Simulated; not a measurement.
Structure of liquid or glassy (it is in mid-quench) IGZO (In₁₂Ga₁₂Zn₁₂O₄₈) (periodic cell): The frame is taken from the quench, at a set temperature of 1667 K (mean kinetic temperature of the ramp that ends there 1857 K), run with the CHGNet potential and a short-range wall. O atoms were pushed apart under 1.9 Å during the dynamics, to hinder bonds among them. The volume is set by the preparation, not predicted. It is a model cell: composition and starting density were chosen by hand, and all elements were melted together. Levels lie close to the Fermi energy in this frame, and no moments were tried. The stretch lasted under a few ps.

```
CELL_PARAMETERS angstrom
     10.23044     0.00000     0.00000
      0.00000    10.23044     0.00000
      0.00000     0.00000    10.23044
ATOMIC_POSITIONS crystal
  In 0.16406 0.39622 0.75126
  In 0.47432 0.94539 0.77490
  In 0.08542 0.49221 0.08858
  In 0.12466 0.99576 0.82620
  In 0.70827 0.74241 0.67519
  In 0.14914 0.44699 0.41312
  In 0.15833 0.77144 0.29932
  In 0.86277 0.95401 0.55451
  In 0.76835 0.51078 0.91005
  In 0.43404 0.64453 0.21033
  In 0.44177 0.24391 0.26332
  In 0.46879 0.95647 0.35886
  Ga 0.88687 0.68008 0.35334
  Ga 0.58744 0.94534 0.03297
  Ga 0.01586 0.18570 0.63053
  Ga 0.41361 0.43484 0.94663
  Ga 0.36867 0.22106 0.62627
  Ga 0.42116 0.67786 0.55920
  Ga 0.81124 0.01286 0.84666
  Ga 0.33379 0.19390 0.99510
  Ga 0.75686 0.71080 0.11824
  Ga 0.95167 0.21225 0.00064
  Ga 0.24893 0.97674 0.10447
  Ga 0.87639 0.47019 0.60120
  Zn 0.96201 0.90958 0.12392
  Zn 0.22175 0.99763 0.49809
  Zn 0.68069 0.23702 0.76877
  Zn 0.32965 0.71283 0.87533
  Zn 0.52728 0.41763 0.67630
  Zn 0.74465 0.08449 0.21248
  Zn 0.59175 0.47439 0.39264
  Zn 0.04306 0.15991 0.31639
  Zn 0.13248 0.67827 0.60851
  Zn 0.00672 0.66677 0.85886
  Zn 0.68288 0.18945 0.48526
  Zn 0.76473 0.37754 0.21345
  O  0.12534 0.19176 0.76858
  O  0.93202 0.06695 0.72490
  O  0.38518 0.87528 0.20245
  O  0.25396 0.82547 0.46716
  O  0.59346 0.40375 0.88671
  O  0.78776 0.04991 0.39484
  O  0.47318 0.31819 0.07266
  O  0.73891 0.90228 0.13831
  O  0.37643 0.35194 0.77326
  O  0.03127 0.06722 0.46246
  O  0.80136 0.57328 0.72358
  O  0.12068 0.13243 0.99259
  O  0.10960 0.95576 0.22868
  O  0.82879 0.52465 0.11347
  O  0.23350 0.40006 0.96717
  O  0.81924 0.51564 0.43077
  O  0.64290 0.57447 0.21207
  O  0.81303 0.28907 0.61577
  O  0.07668 0.34771 0.24046
  O  0.93885 0.99062 0.96452
  O  0.30164 0.06450 0.65841
  O  0.49472 0.85647 0.56922
  O  0.47881 0.11367 0.88898
  O  0.42683 0.57262 0.40623
  O  0.06309 0.33490 0.54695
  O  0.41478 0.59180 0.01579
  O  0.75769 0.16235 0.90303
  O  0.33133 0.35619 0.52254
  O  0.02718 0.54598 0.70436
  O  0.51221 0.81220 0.93539
  O  0.27962 0.63118 0.69714
  O  0.07435 0.64343 0.43302
  O  0.30683 0.12721 0.16911
  O  0.38577 0.12973 0.40302
  O  0.28127 0.95867 0.95294
  O  0.14228 0.69575 0.00186
  O  0.54811 0.20140 0.64786
  O  0.68070 0.92446 0.75126
  O  0.04080 0.87213 0.69583
  O  0.22963 0.56027 0.24606
  O  0.64707 0.29611 0.35000
  O  0.96047 0.38500 0.91824
  O  0.91128 0.74393 0.20457
  O  0.84574 0.70844 0.91309
  O  0.58193 0.05253 0.18649
  O  0.80773 0.76284 0.49950
  O  0.86213 0.23319 0.14956
  O  0.54440 0.60551 0.65699
```

The numbers are results of PBE, scalar-relativistic without spin-orbit coupling (plane waves to 420 eV, PAW), not measurements. Sampling: the zone centre alone; Fermi-Dirac width 0.1 eV; no spin polarisation. One k-point is coarse where levels lie close to the Fermi energy, as here: forces can move by some tenths of an eV/Å on a denser mesh.

Problem. What static pressure (without the ions' kinetic part) does the frame have on this sampling and cutoff?

Solution. 6.34 GPa

Problem. Predict the force on each atom.

Solution. 
```tsv
atom	Fx	Fy	Fz
In1	0.66	0.44	1.45
In2	-1.37	1.20	-1.54
In3	0.72	0.00	-0.52
In4	0.00	-0.15	0.48
In5	-1.33	-1.97	0.32
In6	1.96	-0.29	-2.06
In7	1.56	-1.51	-0.67
In8	1.74	-0.01	-0.45
In9	0.13	-1.56	0.93
In10	-0.46	-0.20	-0.84
In11	1.39	1.68	-1.85
In12	1.12	-0.65	1.48
Ga13	-1.01	-3.80	6.46
Ga14	-1.17	0.84	0.99
Ga15	-1.23	1.08	-2.42
Ga16	1.10	-0.75	-0.60
Ga17	0.28	-0.08	-0.11
Ga18	-1.85	1.38	-0.40
Ga19	-0.07	-2.38	-0.42
Ga20	0.06	0.31	-0.49
Ga21	-0.35	-1.22	-1.41
Ga22	0.55	0.41	-1.82
Ga23	-1.87	-0.52	7.16
Ga24	0.28	-1.56	-0.90
Zn25	-0.75	-0.02	-0.61
Zn26	-0.62	1.18	0.86
Zn27	-0.74	1.52	-0.36
Zn28	-0.46	-0.84	1.48
Zn29	0.04	0.83	0.63
Zn30	3.97	1.60	0.66
Zn31	0.69	0.96	0.21
Zn32	0.00	2.41	-2.55
Zn33	-1.31	2.31	-0.06
Zn34	2.10	0.43	-0.20
Zn35	0.84	-0.76	2.24
Zn36	0.28	0.82	0.14
O37	0.96	2.13	-0.60
O38	-2.53	-0.82	-1.27
O39	-0.69	-2.83	-0.68
O40	0.85	-0.99	-0.28
O41	1.55	0.75	-1.66
O42	-1.28	0.44	0.74
O43	-0.86	-1.26	1.78
O44	0.08	-2.65	-1.95
O45	-1.13	0.10	0.00
O46	1.19	-0.59	2.89
O47	-1.48	-0.29	-0.90
O48	0.58	1.22	1.33
O49	-0.16	-0.13	-0.32
O50	1.64	-0.41	-1.00
O51	-0.82	-0.79	-0.37
O52	0.09	0.32	-0.84
O53	-2.05	2.08	0.72
O54	0.13	0.33	0.34
O55	0.03	-1.08	1.42
O56	0.46	-0.62	0.38
O57	-0.25	-2.27	0.48
O58	0.33	-0.54	-0.29
O59	-0.23	-0.47	1.36
O60	1.00	0.68	0.35
O61	-0.74	0.77	0.86
O62	-0.15	2.40	-0.26
O63	0.54	1.33	2.90
O64	-0.61	1.46	-1.32
O65	1.02	-0.52	-0.13
O66	0.42	0.51	-0.35
O67	2.27	0.72	0.77
O68	-2.34	-0.14	-0.22
O69	-0.10	1.58	-0.98
O70	-0.55	-1.28	2.95
O71	1.61	-2.46	-7.91
O72	-0.56	-0.51	-0.86
O73	1.29	0.29	-2.04
O74	1.52	0.61	-0.19
O75	0.51	-2.94	-0.98
O76	-0.23	1.39	-0.51
O77	-1.46	1.96	-2.21
O78	-0.13	-0.11	0.60
O79	2.34	1.21	-1.26
O80	-3.11	1.14	2.34
O81	-5.29	0.70	0.11
O82	0.48	1.28	-0.47
O83	-0.72	-1.93	1.68
O84	1.70	-0.87	0.64
```
(forces in eV/Å)
